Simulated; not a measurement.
Here is the system:

```xyz
2
Lattice="0.0659 3.2271 3.2271 3.2271 0.0659 3.2271 3.2271 3.2271 0.0659" Properties=species:S:1:pos:R:3 pbc="T T T"
Sn     0.0000     0.0000     0.0000
Te     3.2601     3.2601     3.2601
```

All values below come from r2SCAN with spin-orbit coupling, rigid bands (plane waves, PAW). Condition of this run: uniaxial stress along [111] of -1 GPa (compression positive) (the target of the relaxation). How the cell was made: cell and atoms relaxed with r2SCAN, then loaded as said. The atoms sit at inversion centres, so no ferroelectric shift of Sn against Te is included.

**Question.** Is this a good metal at this level?

**Answer.** No. The valence and conduction bands overlap by about 0.15 eV on the 12 × 12 × 12 k-mesh, and few carriers conduct, as in a semimetal. Every second point of this mesh alone misses the overlap and shows a gap, so the carrier pockets are thinly sampled, and the small values below are rough. N(E_F) = 0.0166 states/eV a cell at 300 K and the Drude plasma energy along each Cartesian axis is 0.41 eV, far under that of a simple or noble metal.
